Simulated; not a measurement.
Functionals compared on a constructed model of the (111) surface of silicon, (√3x√3)R30° Ag adatom at H3 (bottom of the slab: 3 H on 3 bottom sites), in the program (plane waves, PAW). The structure was relaxed with PBE; the other rows are single points on it. Cutoff 420 eV (500 eV for r2SCAN).

Slab: 28 atoms, 13.2 Å thick at the start with caps and adatoms (thin: gaps and levels are the slab's own); k 5x5x1, smearing 0.025 eV, dipole-corrected; 6 atoms held, the rest relaxed; held to the start's symmetry, so lower structures may exist; no spin (no spin-polarised run to compare, though such a face may carry moments), no spin-orbit, no U. The slab shows no gap on its mesh. In PBE it is, or lies within 0.01 eV a 1x1 cell of, the lowest of the 2 structures of its composition computed so far; subsurface sites and larger cells were not tried. These notes are the PBE run's.

| functional | work function of the top face (eV) | rough cost of the single point |
|---|---|---|
| PBE | 4.50 | – |
| r2SCAN | [?] | very roughly 2.6 core-minutes |

Question: What belongs in the gaps?

Answer: 
- r2SCAN, work function of the top face (eV): 4.53

The program is a code for electronic structure.
